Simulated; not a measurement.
N on the 1x1 (100) surface of rock-salt MgO (cut with top plane Mg + O), one in a 2x2 cell: adsorption energies (eV for each) against ½ N2(g) (plane waves, PAW). Structures relaxed with PBE; the other functionals are single points on them, with slab and gas at the same level. No dispersion, zero-point or thermal terms. In PBE the cell has 1 μB with N on top O and 3 μB with N on top Mg. On top O, symmetry holds N upright with a partly filled level at the Fermi level, so a tilted N may lie lower. Rows are starts at which the adsorbate stayed; left out, since it moved away, changed or didn't bind there, or the run didn't converge: bridge Mg-O (span 2.1 Å); hollow Mg-Mg-O-O.

Model: 33-atom slab, 6.4 Å thick at the start under the adsorbate (thin: gaps and levels are the slab's own), 3x3x1 mesh, Fermi-Dirac 0.01 eV, dipole correction, 16 atoms held, the rest relaxed; each run with such symmetry as its start has; spin-polarised, no spin-orbit, no U, no dispersion correction.

```json
[
 {"site": "top O", "PBE": "4.52", "RPBE": "4.63", "r2SCAN": "(withheld)"},
 {"site": "top Mg", "PBE": "5.14", "RPBE": "5.01", "r2SCAN": "(withheld)"}
]
```

What belongs in the gaps?


- top O, r2SCAN: 4.57
- top Mg, r2SCAN: 4.65

Against PBE, RPBE raises the energy at top O and lowers it at top Mg, so that the shifts nearly cancel on average, and puts 'top O' lowest, as PBE does. r2SCAN moves the energies by -0.22 eV on average against PBE and puts 'top O' lowest, as PBE does.

The program is a quantum-chemistry and plane-wave code.
